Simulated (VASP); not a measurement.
## K: transverse stress against strain

K (bcc, Im-3m, 70.804 Å³/atom and stress up to 0.01 GPa in the relaxed cell, cube axes along x, y and z) under a strain ε along a cube axis (axis z), the other axes held. PBEsol in VASP (plane waves, PAW), 480 eV, 12×12×12 Γ-centred mesh, Methfessel-Paxton smearing 0.10 eV. Stress is positive for a compressed cell.

Here s stands for strain and y for stress xx.

| strain (%) | stress xx (GPa) |
|---|---|
| -3.00 | ? |
| -1.50 | 0.06 |
| -1.00 | 0.04 |
| -0.50 | 0.02 |
| 0.00 | 0.00 |
| 0.50 | -0.02 |
| 1.00 | -0.04 |
| 1.50 | -0.06 |

Fit y against s with a straight line, and predict the withheld value at s = -3.00.

Means: s 0, y 0.000. About the means, the sum of products is -0.28000 and the sum of squares of s is 7.0000; the slope is their ratio. Least squares gives y = 0.000 - 0.0400·s. Residuals (row less fit): 0.000, 0.000, 0.000, 0.000, 0.000, 0.000, 0.000; standard error 0.000 (degrees of freedom: 5). The slope gives the elastic constant C12 = about 4.0 GPa. At the withheld row, y = 0.000 - 0.0400 × (-3.0) = 0.120 GPa. The calculation gives 0.13 GPa, 0.010 GPa above the prediction (5.3 % of the range of y in the table). The row lies outside the fitted rows, so this is an extrapolation. The stresses are rounded to 0.01 GPa, so the difference from the prediction is within rounding and doesn't show a real departure from the straight line.

In a metal these values are sensitive to mesh and smearing; energies are taken to zero smearing, stresses follow the free energy. Rows are the converged runs of the series near zero and its far end, less any whose ions stayed unrelaxed beside relaxed ones; series whose fitted rows scatter by over a few per cent of the range, as at a crossing or softening among them, aren't shown in this form. Most that stay on the fit to the last digits aren't either.
